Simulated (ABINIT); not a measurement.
**Parameter sweep on K2GaHgBr6 (Fm-3m, 10 atoms in the cell)**

```
CELL_PARAMETERS angstrom
      0.00000     5.41474     5.41474
      5.41474     0.00000     5.41474
      5.41474     5.41474     0.00000
ATOMIC_POSITIONS crystal
  K  0.75000 0.75000 0.75000
  K  0.25000 0.25000 0.25000
  Ga 0.00000 0.00000 0.00000
  Hg 0.50000 0.50000 0.50000
  Br 0.76219 0.23781 0.23781
  Br 0.23781 0.76219 0.76219
  Br 0.23781 0.76219 0.23781
  Br 0.76219 0.23781 0.76219
  Br 0.23781 0.23781 0.76219
  Br 0.76219 0.76219 0.23781
```

Base run A: ABINIT with PBEsol, PAW (JTH v2.0 PBE PAW, files made for PBE), self-consistent single point.

Its settings: pseudos = [K.GGA_PBE-JTH.xml, Ga.GGA_PBE-JTH.xml, Hg.GGA_PBE-JTH.xml, Br.GGA_PBE-JTH.xml]; ecut = 21 Ha; pawecutdg = 42 Ha; pawxcdev = 0; ixc = -116133; occopt = 7; tsmear = 0.136 eV; ngkpt = 4 4 4; nshiftk = 1; shiftk = 0 0 0; potentials = JTH v2.0 PBE PAW; nband = 54; kptopt = 1; nstep = 60; tolvrs = 1e-11.

The starting cell comes from a database of computed structures (which also holds hypothetical and non-ambient phases and stackings), without a prior relaxation at this level. Its lattice was rescaled by a random factor within 2.5 % of one. The potentials were made for another functional than the one used.

The cell holds an odd number of electrons and was run without spin polarisation, so a level is left half-filled; a magnetic state, which may lie lower, was not tried. All runs use the same 4 4 4 k-mesh, and the small changes with smearing are not converged in k-points.

ΔF is the free energy per atom less that of run A. 

```
run    tsmear  ΔF (meV/atom)  pressure (GPa)  largest force (eV/Å)  TS (meV/atom)
---  --------  -------------  --------------  --------------------  -------------
A    0.136 eV           0.00           -0.29                 0.003            0.8
B    0.002 eV           0.65           -0.29                 0.001            0.0
C     0.01 eV           0.61           -0.29                 0.001            0.0
D    0.025 eV           0.54           -0.29                 0.001            0.1
E     0.05 eV           0.42           -0.29                 0.001            0.2
F      0.1 eV           0.18           -0.29                 0.001            0.5
G     0.15 eV          -0.08           -0.29                 0.004            1.0
H      0.2 eV          -0.49           -0.28                 0.011            2.0
I      0.3 eV          -1.87           -0.26                 0.020            5.3
```

Run I against A: The free energy goes down by 1.9 meV/atom, the pressure moves little (-0.29 to -0.26 GPa) and the largest force goes from 0.003 to 0.020 eV/Å.

Run H against A: The free energy stays essentially unchanged (within 1 meV/atom), the pressure moves little (-0.29 to -0.28 GPa) and the largest force goes from 0.003 to 0.011 eV/Å.
